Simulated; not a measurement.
```yaml
crystal:
  lattice:
    - [4.10481, 0.00000, 0.00000]
    - [0.00000, 4.10481, 0.00000]
    - [0.00000, 0.00000, 36.81294]
  atoms:
    - { symbol: Ga, position: [0.00000, 0.00000, 0.00194] }
    - { symbol: As, position: [0.50000, 0.00000, 0.04069] }
    - { symbol: Ga, position: [0.50000, 0.50000, 0.07940] }
    - { symbol: As, position: [0.00000, 0.50000, 0.11811] }
    - { symbol: Ga, position: [0.00000, 0.00000, 0.15682] }
    - { symbol: As, position: [0.50000, 0.00000, 0.19553] }
    - { symbol: Ga, position: [0.50000, 0.50000, 0.23423] }
    - { symbol: As, position: [0.00000, 0.50000, 0.27294] }
    - { symbol: Ga, position: [0.00000, 0.00000, 0.31165] }
    - { symbol: As, position: [0.50000, 0.00000, 0.35036] }
    - { symbol: Ga, position: [0.50000, 0.50000, 0.38911] }
    - { symbol: As, position: [0.00000, 0.50000, 0.42748] }
    - { symbol: In, position: [0.00000, 0.00000, 0.47240] }
    - { symbol: As, position: [0.50000, 0.00000, 0.51699] }
    - { symbol: In, position: [0.50000, 0.50000, 0.56160] }
    - { symbol: As, position: [0.00000, 0.50000, 0.60624] }
    - { symbol: In, position: [0.00000, 0.00000, 0.65088] }
    - { symbol: As, position: [0.50000, 0.00000, 0.69553] }
    - { symbol: In, position: [0.50000, 0.50000, 0.74017] }
    - { symbol: As, position: [0.00000, 0.50000, 0.78481] }
    - { symbol: In, position: [0.00000, 0.00000, 0.82945] }
    - { symbol: As, position: [0.50000, 0.00000, 0.87406] }
    - { symbol: In, position: [0.50000, 0.50000, 0.91865] }
    - { symbol: As, position: [0.00000, 0.50000, 0.96357] }
```

Values marked by level come from PBE (plane waves to 420 eV, PAW); r2SCAN (plane waves to 500 eV, PAW). Geometries and values that name no level are of the first. Scalar-relativistic, without spin–orbit coupling; PBE gaps are too small against experiment. Its k-point mesh 8×8×1, Fermi–Dirac width 0.01 eV.

**Question.** This cell holds two materials in layers. Name them, and give its gap.

**Answer.** A (001) superlattice of 6 double layers of GaAs and 6 of InAs (both in the zinc blende type), in-plane lattice that of GaAs strained by +1 %; the cell holds Ga6As12In6.
* **strain of bulk GaAs held on this lattice, in plane and along the normal**: +1.03 %, then -0.90 %
* **strain of bulk InAs held on this lattice, in plane and along the normal**: -6.17 %, then +6.31 %
* **PBE gap of the superlattice over the mesh and listed points off it**: under 0.05 eV
* **r2SCAN gap of the superlattice over the mesh and listed points off it**: 0.11 eV
